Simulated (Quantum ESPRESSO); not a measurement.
# Parameter sweep on ZnS (P6_3mc, 12 atoms in the cell)

```yaml
crystal:
  lattice:
    - [3.71771, 0.00000, 0.00000]
    - [-1.85885, 3.21963, 0.00000]
    - [0.00000, 0.00000, 18.23605]
  atoms:
    - { symbol: Zn, position: [0.33333, 0.66667, 0.83326] }
    - { symbol: Zn, position: [0.66667, 0.33333, 0.33326] }
    - { symbol: Zn, position: [0.66667, 0.33333, 0.66686] }
    - { symbol: Zn, position: [0.33333, 0.66667, 0.16686] }
    - { symbol: Zn, position: [0.00000, 0.00000, 0.49994] }
    - { symbol: Zn, position: [0.00000, 0.00000, 0.99994] }
    - { symbol: S, position: [0.33333, 0.66667, 0.95812] }
    - { symbol: S, position: [0.66667, 0.33333, 0.45812] }
    - { symbol: S, position: [0.66667, 0.33333, 0.79171] }
    - { symbol: S, position: [0.33333, 0.66667, 0.29171] }
    - { symbol: S, position: [0.00000, 0.00000, 0.62511] }
    - { symbol: S, position: [0.00000, 0.00000, 0.12511] }
```

Base run A: PBE, GBRV 1.5 ultrasoft (PBE) pseudopotentials in Quantum ESPRESSO 7.5, self-consistent single point.

Its settings: ecutwfc = 50 Ry; ecutrho = 250 Ry; occupations = fixed; potentials = {Zn: zn_pbe_v1.uspp.F.UPF, S: s_pbe_v1.4.uspp.F.UPF}; K_POINTS = automatic 4 4 1 0 0 0; nbnd = 80; conv_thr = 1e-10 Ry; mixing_beta = 0.7.

The starting cell comes from a database of computed structures (which also holds hypothetical and non-ambient phases and stackings), without a prior relaxation at this level. Its lattice was rescaled by a random factor within 2.5 % of one. In the base run, with a pressure of about 9 GPa the cell is away from its equilibrium volume at this level.

ΔF is the free energy per atom less that of run A. 

Runs:
- B: lattice scaled by 0.97
- C: lattice scaled by 0.97; ecutwfc: 50 Ry → 30 Ry; ecutrho: 250 Ry → 150 Ry
- D: lattice scaled by 0.985
- E: lattice scaled by 0.985; ecutwfc: 50 Ry → 30 Ry; ecutrho: 250 Ry → 150 Ry
- F: lattice scaled by 1.015
- G: lattice scaled by 1.015; ecutwfc: 50 Ry → 30 Ry; ecutrho: 250 Ry → 150 Ry
- H: lattice scaled by 1.03
- I: lattice scaled by 1.03; ecutwfc: 50 Ry → 30 Ry; ecutrho: 250 Ry → 150 Ry
- J: ecutwfc: 50 Ry → 30 Ry; ecutrho: 250 Ry → 150 Ry

| run | ΔF (meV/atom) | pressure (GPa) | largest force (eV/Å) | gap on the mesh (eV) |
|---|---|---|---|---|
| A | 0.00 | 9.01 | 0.032 | 2.485 |
| B | 147.4 | 20.86 | 0.043 | 2.907 |
| C | 523.6 | -10.39 | 0.042 | 2.937 |
| D | 60.1 | 14.37 | 0.037 | 2.693 |
| E | 442.8 | -15.92 | 0.037 | 2.723 |
| F | -36.6 | 4.60 | 0.028 | 2.284 |
| G | 340.4 | -22.80 | 0.028 | 2.313 |
| H | -53.0 | 0.99 | 0.024 | 2.090 |
| I | 324.1 | -25.27 | 0.025 | 2.117 |
| J | 377.9 | -19.66 | 0.032 | 2.515 |

Run C against A: The free energy rises by 524 meV/atom, the pressure goes from 9.01 to -10.39 GPa, the largest force goes from 0.032 to 0.042 eV/Å and the gap on the mesh goes from 2.485 to 2.937 eV. The negative pressure is an artefact of the small basis (Pulay stress), as in all runs at 30 Ry: at 50 Ry the same compressed cell has 20.86 GPa (run B). Most of the rise in energy also comes from the lower cutoff, not from the compression.

Run F against A: The free energy drops by 36.6 meV/atom, the pressure goes from 9.01 to 4.60 GPa, the largest force goes from 0.032 to 0.028 eV/Å and the gap on the mesh goes from 2.485 to 2.284 eV.
